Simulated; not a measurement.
Start of a relaxation of (MgO)6/(TiN)6 rock salt (001) superlattice on MgO -2.0%:

```
CELL_PARAMETERS angstrom
      2.94761     0.00000     0.00000
      0.00000     2.94761     0.00000
      0.00000     0.00000    25.87895
ATOMIC_POSITIONS crystal
  Mg 0.00000 0.00000 0.00000
  O  0.50000 0.50000 0.00000
  Mg 0.50000 0.50000 0.08333
  O  0.00000 0.00000 0.08333
  Mg 0.00000 0.00000 0.16667
  O  0.50000 0.50000 0.16667
  Mg 0.50000 0.50000 0.25000
  O  0.00000 0.00000 0.25000
  Mg 0.00000 0.00000 0.33333
  O  0.50000 0.50000 0.33333
  Mg 0.50000 0.50000 0.41667
  O  0.00000 0.00000 0.41667
  Ti 0.00000 0.00000 0.50000
  N  0.50000 0.50000 0.50000
  Ti 0.50000 0.50000 0.58333
  N  0.00000 0.00000 0.58333
  Ti 0.00000 0.00000 0.66667
  N  0.50000 0.50000 0.66667
  Ti 0.50000 0.50000 0.75000
  N  0.00000 0.00000 0.75000
  Ti 0.00000 0.00000 0.83333
  N  0.50000 0.50000 0.83333
  Ti 0.50000 0.50000 0.91667
  N  0.00000 0.00000 0.91667
```

These are PBE (plane waves to 420 eV, PAW) values and carry that method's errors. Spin–orbit coupling is left out; the runs are not spin-polarised. Its k-point mesh 13×13×2, Fermi–Dirac width 0.05 eV.

Held fixed: cell quantities a, b, angles; free forces relaxed under 0.02 eV/Å.

Question: What does it relax into, and how much energy is released?

Answer: The energy falls by 0.262 eV, and the end has space group P4/nmm, which the start had and the run cannot lower.

```
CELL_PARAMETERS angstrom
      2.94761     0.00000     0.00000
      0.00000     2.94761     0.00000
      0.00000     0.00000    25.93828
ATOMIC_POSITIONS crystal
  Mg 0.00000 0.00000 0.00022
  O  0.50000 0.50000 0.00036
  Mg 0.50000 0.50000 0.08357
  O  0.00000 0.00000 0.08356
  Mg 0.00000 0.00000 0.16675
  O  0.50000 0.50000 0.16675
  Mg 0.50000 0.50000 0.24992
  O  0.00000 0.00000 0.24992
  Mg 0.00000 0.00000 0.33310
  O  0.50000 0.50000 0.33310
  Mg 0.50000 0.50000 0.41645
  O  0.00000 0.00000 0.41631
  Ti 0.00000 0.00000 0.50581
  N  0.50000 0.50000 0.50063
  Ti 0.50000 0.50000 0.58487
  N  0.00000 0.00000 0.58461
  Ti 0.00000 0.00000 0.66543
  N  0.50000 0.50000 0.66801
  Ti 0.50000 0.50000 0.75124
  N  0.00000 0.00000 0.74866
  Ti 0.00000 0.00000 0.83179
  N  0.50000 0.50000 0.83206
  Ti 0.50000 0.50000 0.91086
  N  0.00000 0.00000 0.91604
```
